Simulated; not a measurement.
Starting structure for OH on the 1x1 (111) surface of fcc Al, one in a 1x1 cell, started at the site 'hollow Al-Al-Al over Al at depth 4.6 Å'.

```yaml
crystal:
  lattice:
    - [2.85810, 0.00000, 0.00000]
    - [-1.42905, 2.47518, 0.00000]
    - [0.00000, 0.00000, 26.50000]
  atoms:
    - { symbol: Al, position: [0.33333, 0.66667, 0.36842] }
    - { symbol: Al, position: [0.66667, 0.33333, 0.45674] }
    - { symbol: Al, position: [0.00000, 0.00000, 0.54326] }
    - { symbol: Al, position: [0.33333, 0.66667, 0.63158] }
    - { symbol: O, position: [0.66667, 0.33333, 0.66705] }
    - { symbol: H, position: [0.85910, 0.33333, 0.69724] }
```

Level of theory: PBE (plane waves to 420 eV, PAW).

Set-up: 6 atoms, 7.0 Å thick at the start under the adsorbate (thin: gaps and levels are the slab's own); mesh 12x12x1; 0.1 eV smearing; dipole correction on; 2 atoms held, the rest relaxed; no symmetry held; spin-polarised, no spin-orbit, no U, no dispersion correction. Held atoms (counted from 1): 1, 2.

**Question.** Which atoms move most when this structure relaxes, how far, and what energy is gained?

**Answer.** the energy falls by 0.84 eV. The run ends with a moment of 0.0 μB a cell. At the end it is bonded to 3 Al. In PBE it is, or lies within 0.03 eV of, the lowest of the starts that converged. Moves over a fifth of the largest (Å, atoms counted from 1):

```tsv
atom	Δx	Δy	Δz
H6	-0.52	0.00	0.35
O5	0.03	0.00	0.15
```

Path of the relaxation:

| step | E − E_final (eV) | largest force component (eV/Å) |
|---|---|---|
| 1 | 0.844 | 4.157 |
| 2 | 0.308 | 1.620 |
| 3 | 0.071 | 0.707 |
| 4 | 0.010 | 0.435 |
| 5 | 0.001 | 0.038 |
| 6 | 0.001 | 0.038 |
| 7 | 0.000 | 0.016 |
